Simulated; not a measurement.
Base system: PtSe$_{2}$ in the CdI2 type structure (space group P-3m1, No. 164; a = 3.772 Å, c = 4.818 Å; layered).

Structures relaxed with PBE-D3(BJ) (plane waves to 420 eV, PAW, spin-orbit coupling left out).

Base:

Simulated powder pattern, Cu Kα, λ = 1.54184 Å (kinematic, ideal powder, no thermal factors, no anomalous dispersion; the 10 strongest lines at most, above 2 %, up to 2θ = 90°):

```json
[
 {"2θ (°)": "18.41", "I/Imax (%)": "37", "hkl": "(001)"},
 {"2θ (°)": "27.30", "I/Imax (%)": "18", "hkl": "(100)"},
 {"2θ (°)": "33.13", "I/Imax (%)": "100", "hkl": "(101)"},
 {"2θ (°)": "46.86", "I/Imax (%)": "48", "hkl": "(012)"},
 {"2θ (°)": "48.25", "I/Imax (%)": "37", "hkl": "(110)"},
 {"2θ (°)": "52.07", "I/Imax (%)": "15", "hkl": "(111)"},
 {"2θ (°)": "59.78", "I/Imax (%)": "19", "hkl": "(021)"},
 {"2θ (°)": "69.53", "I/Imax (%)": "15", "hkl": "(202)"},
 {"2θ (°)": "80.26", "I/Imax (%)": "16", "hkl": "(211)"},
 {"2θ (°)": "89.10", "I/Imax (%)": "17", "hkl": "(122)"}
]
```

The change: cell and atoms relaxed at a pressure of 10 GPa.

Question: Predict the new powder pattern.

Answer: 
Simulated powder pattern, Cu Kα, λ = 1.54184 Å (kinematic, ideal powder, no thermal factors, no anomalous dispersion; the 10 strongest lines at most, above 2 %, up to 2θ = 90°):

| 2θ (°) | d (Å) | I/Imax (%) | hkl |
|---|---|---|---|
| 19.88 | 4.467 | 27 | (001) |
| 27.73 | 3.217 | 18 | (100) |
| 34.35 | 2.610 | 100 | (101) |
| 49.05 | 1.857 | 37 | (110) |
| 49.69 | 1.835 | 42 | (012) |
| 53.43 | 1.715 | 12 | (111) |
| 61.25 | 1.513 | 19 | (021) |
| 72.40 | 1.305 | 14 | (202) |
| 82.16 | 1.173 | 17 | (211) |
| 83.15 | 1.162 | 11 | (113) |

The indices refer to the base's conventional cell; one index is shown for lines that coincide.

Load acts through the strain it causes; cell and atoms are relaxed under it. Whether these cells are dynamically stable was not tested. No other phases were tried under pressure. The final runs are not spin-polarised.

The program is a quantum-chemistry and plane-wave code.
